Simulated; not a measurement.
Base system: V in the bcc (W type) structure (space group Im-3m, No. 229; a = 2.997 Å).

Calculations: PBE, PAW, 420 eV (without spin-orbit coupling), earlier PAW set.

Before the change:

```
Item                    Value
-------------------  --------
Lattice parameter a  299.7 pm
```

One thing is altered: the moments start antiparallel in the pattern ↑↓ in a 2-atom cell (cell doubled with q = (0, 0, 1/2) in the reciprocal basis of the base), and the cell is relaxed again.

Starting cell:

```xyz
2
Lattice="-1.4987 1.4987 -1.4987 1.4987 -1.4987 -1.4987 -2.9974 -2.9974 0.0000" Properties=species:S:1:pos:R:3 pbc="T T T"
V      0.0000     0.0000     0.0000
V     -1.4987    -1.4987    -1.4987
```

Signs of the starting moments, in the order of the atoms: + −.

**Question.** Estimate the effect on the lattice parameter a.

**Answer.** The lattice parameter a is still 299.7 pm.

No phonon test of stability was made. Seeded moments were not kept for ↑↓ start, q = (0, 0, 1/2), 2 atoms and the base. All final runs are without spin polarisation.
